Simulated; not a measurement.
Base system: HgS in the zinc blende structure (space group F-43m, No. 216; a = 5.8759 Å). Axes: x, y, z lie along the cube axes.

Calculations: PBEsol (plane waves to 420 eV, PAW, without spin-orbit coupling).

Before the change:

The pressure is 0.0 GPa.

The change: biaxial strain +0.83 %, plane normal [111], relaxed out of plane (Cartesian); in-plane vectors clamped, the third vector and the atoms free.

Question: What does the calculation give for the pressure after the change?

Answer: The pressure (mean of the normal stresses, compression positive) goes from zero to -0.5 GPa.

Question: Predict the new valley order.

Answer: The valley order (the lowest conduction-band minima on the path, energy above the VBM, named in the base's zone) is Γ 0.01 eV; L along [111] 1.37 eV.

Question: What happens to the energy relative to the base?

Answer: The energy grows by 1.0 meV/atom.

With Hg present, leaving out spin-orbit coupling can change the band edges. No phonon test of stability was made. The final runs are not spin-polarised. In this calculation the base has no gap: its filled and empty bands touch at Γ. The 0.01 eV at Γ after the change is less than the width of the smearing (0.05 eV), so the strained crystal counts as practically gapless too.

The program is a quantum-chemistry and plane-wave code.
